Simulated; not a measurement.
Surface energy of the (100) surface of rock-salt NbC in its 1x1 cell (cut with top plane C + Nb, bottom plane C + Nb), outermost plane spacing 2.24 Å in the ideal cut, worked from total energies, which count from the potentials' own zero.

Method: PBE (plane waves to 420 eV, PAW).

Slab: 16 atoms, C8Nb8, 15.7 Å thick at the start; k 12x12x1, smearing 0.1 eV, dipole-corrected; all atoms relaxed; symmetry of the start imposed; no spin, no spin-orbit, no U.

```
quantity                                              value
-------------------------------------------  --------------
slab, C8Nb8                                  -38432.7287 eV
bulk cell, CNb, on the slab's in-plane mesh   -4804.3137 eV
area of one face                                  10.059 Å²
```

Problem. What surface energy follows, as the mean over the slab's two faces?

Solution. the slab holds N = 8 bulk cells, so E(slab) − N·E(bulk) = 1.781 eV. Divided by 2A = 20.12 Å² this is 88.5 meV/Å², and with 1 eV/Å² = 16.02 J/m², γ = 1.42 J/m².
